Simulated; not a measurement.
Start from BN in the wurtzite structure (space group P6_3mc, No. 186; a = 2.541 Å, c = 4.203 Å). Axes: x lies along a and z along c of the hexagonal cell.

Level of theory: PBEsol, without spin-orbit coupling.

The change: uniaxial strain ε_xx = +3.00 %, all other strain components held at zero; the atoms relax in the strained cell.

Task: Predict the stress tensor and what it implies for the stiffness.

Result: Stress of the strained cell less that of the base (GPa, compression positive):
```
 -25.82    0.00    0.00
   0.00   -3.89    0.00
   0.00    0.00   -1.80
```

Then −Δσ_ii/ε with ε = 0.0300 gives secant stiffness values (nonlinear terms included at this strain): C11 ≈ 861 GPa, C12 ≈ 130 GPa and C13 ≈ 60 GPa.

As a check, the harmonic strain energy −½ V₀ Δσ:ε is 14 meV/atom; the computed energy rise is 15 meV/atom.

No phonon test of stability was made.
